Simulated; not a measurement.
Start from Be2C (space group Fm-3m, No. 225; a = 4.311 Å). Axes: x, y, z lie along the cube axes.

Calculations: plane-wave PAW DFT at the PBEsol level (unnamed code 420 eV), no spin-orbit coupling.

One thing is altered: an isotropic linear strain of −1.00 %; the atoms relax in the strained cell.

Task: Predict the stress tensor and what it implies for the stiffness.

Result: Stress of the strained cell less that of the base (GPa, compression positive):
```
   6.54    0.00    0.00
   0.00    6.54    0.00
   0.00    0.00    6.54
```

Then B = −ΔP/(ΔV/V₀) with ΔV/V₀ = -0.0297 gives secant stiffness values (nonlinear terms included at this strain): B ≈ 220 GPa.

No phonon test of stability was made.
